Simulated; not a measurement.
Input of the mobility step, PBE, finite-displacement electron-phonon coupling, linearised Boltzmann equation, C (Fd-3m).

Input:
```
crystal:
  lattice:
    - [0.0, 1.7857844636, 1.7857844636]
    - [1.7857844636, 0.0, 1.7857844636]
    - [1.7857844636, 1.7857844636, 0.0]
  atoms:
    - { symbol: C, position: [0.0, 0.0, 0.0] }
    - { symbol: C, position: [0.25, 0.25, 0.25] }
kpoints:
  mp_grid: { grid: [8, 8, 8] }
hamiltonian:
  xc: pbe
  pseudopotentials: { kind: paw }
scf:
  occupations: { method: fixed }
phonons:
  supercell: [4, 4, 4]
  carrier_mobility: { temperatures: [150, 200, 250, 300, 350, 400, 500, 600] }
```

An excerpt of its output:

```
--- Carrier mobility (electrons): potentials and phonons of a 4×4×4 supercell ---
  scattering by the run's harmonic phonons alone; scattering by impurities, by other carriers and their screening is left out, and so is spin–orbit coupling
  band edge at 17.3705 eV
  valley at (0.0000 0.3607 0.3607), 6 points alike, 0.00 meV above the edge
  a displaced site's charge and quadrupole, each over the dielectric constant: up to 0.000 e and 0.226 e·Å; the charges' sum missed by 0.133 e
  the run chose the mesh 122×122×122 (1.5 steps from a valley's bottom to the thermal energy of 150 K, as the couplings on a denser one leave too little of the memory); type phonons.carrier_mobility.mesh for another
  mobility, cm²/(V·s), of a tensor a third of its trace; what the velocities' spread within the cells of the mesh adds; mean energy transported, in kT; Lorenz number, in (k/e)²:
           mesh  steps/k_T     T (K)         cm⁻³     solution         MRTA        SERTA  in cells    energy    Lorenz
    122×122×122       1.47    150.00          few     5.3638e3     5.3421e3     5.1916e3    7.76 %     1.965     1.909
    122×122×122       1.70    200.00          few     3.3521e3     3.3399e3     3.2449e3    5.84 %     1.959     1.836
    122×122×122       1.90    250.00          few     2.2682e3     2.2600e3     2.1982e3    4.66 %     1.941     1.701
    122×122×122       2.08    300.00          few     1.5892e3     1.5834e3     1.5433e3    3.86 %     1.912     1.537
    122×122×122       2.25    350.00          few     1.1375e3     1.1331e3     1.1073e3    3.29 %     1.875     1.382
    122×122×122       2.41    400.00          few     8.3063e2     8.2734e2     8.1070e2    2.88 %     1.833     1.254
    122×122×122       2.69    500.00          few     4.7292e2     4.7107e2     4.6382e2    2.34 %     1.751     1.103
    122×122×122       2.95    600.00          few     2.9345e2     2.9240e2     2.8893e2    2.01 %     1.687     1.062
       61×61×61       0.74    150.00          few     5.8044e3     5.7748e3     5.7384e3   30.65 %     1.869     1.896
       61×61×61       0.85    200.00          few     3.5203e3     3.5050e3     3.4749e3   23.58 %     1.896     1.843
       61×61×61       0.95    250.00          few     2.3399e3     2.3302e3     2.3072e3   18.92 %     1.900     1.712
       61×61×61       1.04    300.00          few     1.6206e3     1.6140e3     1.5975e3   15.64 %     1.886     1.547
       61×61×61       1.13    350.00          few     1.1515e3     1.1467e3     1.1353e3   13.30 %     1.859     1.388
       61×61×61       1.20    400.00          few     8.3701e2     8.3352e2     8.2585e2   11.60 %     1.823     1.258
       61×61×61       1.34    500.00          few     4.7437e2     4.7245e2     4.6898e2    9.38 %     1.747     1.104
       61×61×61       1.47    600.00          few     2.9375e2     2.9267e2     2.9102e2    8.00 %     1.685     1.062
  SERTA leaves out what is scattered into a state
  not converged in the mesh: from the mesh of half the divisions the mobility moves by up to 8.22 %; 7.8 % of it stand in the velocities' spread within the cells; MRTA moves by up to 8.10 %; SERTA moves by up to 10.53 % and is not to be used
  the changes of the potential over all sites missed a rigid shift's by 0.01 % (the site terms' by 0.57 %)
  the long waves of the potentials, up to 0.762 1/Å, are read off 3 elongated supercells
  the phonons are corrected at the wavevectors of the elongated supercells: the repeat alone misses a frequency there by up to 2.84 %, and what leaves one of them out by up to 1.62 %
```

Scattering by harmonic phonons alone: no impurities, screening or carrier-carrier scattering, bands fixed at 0 K. From the mesh of half the divisions the mobility moves by up to 8.2 % (at 150 K) and SERTA by up to 10.5 %, so the low-temperature values are not converged. The mesh was bound by memory.
